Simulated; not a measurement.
Take Cd in the hcp (Mg type) structure (space group P6_3/mmc, No. 194; a = 3.016 Å, c = 5.819 Å) as the base.

Structures relaxed with PBE/PAW, spin-orbit coupling left out.

Base:

Simulated powder pattern, Cu Kα, λ = 1.54184 Å (kinematic, ideal powder, no thermal factors, no anomalous dispersion; the 8 strongest lines at most, above 2 %, up to 2θ = 90°):

```csv
2θ (°),I/Imax (%),hkl
30.73,39,(002)
34.33,22,(100)
37.75,100,(101)
46.74,18,(102)
59.35,25,(103)
61.49,15,(110)
70.31,20,(112)
74.45,13,(201)
```

Perturbation: cell and atoms relaxed at a pressure of 0.9 GPa.

After the change:

Simulated powder pattern, Cu Kα, λ = 1.54184 Å (kinematic, ideal powder, no thermal factors, no anomalous dispersion; the 8 strongest lines at most, above 2 %, up to 2θ = 90°):

| 2θ (°) | d (Å) | I/Imax (%) | hkl |
|---|---|---|---|
| 31.33 | 2.855 | 38 | (002) |
| 34.40 | 2.607 | 22 | (100) |
| 37.94 | 2.372 | 100 | (101) |
| 47.21 | 1.925 | 18 | (102) |
| 60.20 | 1.537 | 25 | (103) |
| 61.62 | 1.505 | 15 | (110) |
| 70.76 | 1.331 | 20 | (112) |
| 74.69 | 1.271 | 13 | (201) |

The indices refer to the base's conventional cell; one index is shown for lines that coincide.

Load acts through the strain it causes; cell and atoms are relaxed under it. Stability against distortions was not tested.
